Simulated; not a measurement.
Starting structure for F on the unreconstructed (001) surface of TiAl3 (top plane 2 Al), one in a 1x1 cell, started at the site 'top Al'.

```yaml
crystal:
  lattice:
    - [3.84619, 0.00000, 0.00000]
    - [0.00000, 3.84619, 0.00000]
    - [0.00000, 0.00000, 28.00000]
  atoms:
    - { symbol: Al, position: [0.50000, 0.00000, 0.34996] }
    - { symbol: Al, position: [0.00000, 0.50000, 0.34996] }
    - { symbol: Al, position: [0.00000, 0.00000, 0.42513] }
    - { symbol: Ti, position: [0.50000, 0.50000, 0.42282] }
    - { symbol: Al, position: [0.00000, 0.50000, 0.50000] }
    - { symbol: Al, position: [0.50000, 0.00000, 0.50000] }
    - { symbol: Al, position: [0.50000, 0.50000, 0.57487] }
    - { symbol: Ti, position: [0.00000, 0.00000, 0.57718] }
    - { symbol: Al, position: [0.50000, 0.00000, 0.65004] }
    - { symbol: Al, position: [0.00000, 0.50000, 0.65004] }
    - { symbol: F, position: [0.50000, 0.00000, 0.71504] }
```

Level of theory: PBE (plane waves to 420 eV, PAW).

Set-up: 11 atoms, 8.4 Å thick at the start under the adsorbate (thin: gaps and levels are the slab's own); mesh 8x8x1; 0.1 eV smearing; dipole correction on; 4 atoms held, the rest relaxed; symmetry of the start imposed; no spin, no spin-orbit, no U, no dispersion correction.

**Question.** Give the relaxed structure and the energy gained.

**Answer.** the energy falls by 0.21 eV. Largest moves (Å, atoms counted from 1):

```json
[
 {"atom": "Al10", "Δx": "0.00", "Δy": "0.00", "Δz": "-0.17"},
 {"atom": "Al9", "Δx": "0.00", "Δy": "0.00", "Δz": "0.09"},
 {"atom": "F11", "Δx": "0.00", "Δy": "0.00", "Δz": "-0.04"},
 {"atom": "Al7", "Δx": "0.00", "Δy": "0.00", "Δz": "0.03"},
 {"atom": "Ti8", "Δx": "0.00", "Δy": "0.00", "Δz": "0.02"}
]
```

Path of the relaxation:

| step | E − E_final (eV) | largest force component (eV/Å) |
|---|---|---|
| 1 | 0.214 | 1.919 |
| 2 | 0.080 | 1.690 |
| 3 | 0.025 | 1.117 |
| 4 | 0.000 | 0.040 |
| 5 | 0.000 | 0.039 |
| 6 | 0.000 | 0.012 |
